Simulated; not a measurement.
Take Gd in the hcp (Mg type) structure (space group P6_3/mmc, No. 194; a = 3.648 Å, c = 5.834 Å; ferromagnetic) as the base.

(Cell as relaxed with PBE.)

Levels (PAW, earlier PAW set): PBE (420 eV, scalar-relativistic without spin-orbit coupling); r2SCAN (500 eV, no spin-orbit coupling).

Each level relaxes its own structure.

| quantity | PBE | r2SCAN |
|---|---|---|
| volume per atom | 33.62 Å³ | 33.89 Å³ |
| lattice parameter a | 3.648 Å | 3.639 Å |
| lattice parameter c | 5.834 Å | 5.909 Å |
| band gap | zero | zero |
| magnetic state | ferromagnetic | ferromagnetic |
| largest site moment | 7.37 μB | 7.58 μB |

PBE's volume per atom lies 0.27 Å³ below r2SCAN's (0.8 %); PBE's lattice parameter a lies 0.009 Å above r2SCAN's (0.2 %); PBE's lattice parameter c lies 0.075 Å below r2SCAN's (1.3 %); PBE's largest site moment lies 0.216 μB below r2SCAN's; the two agree on the band gap and magnetic state. Neither level is exact; r2SCAN is the comparison here, not a measurement.

Other magnetic orders, which the real material may have, were not ruled out. The state of the 4f shell was not checked for lower solutions. Stability against distortions was not tested.
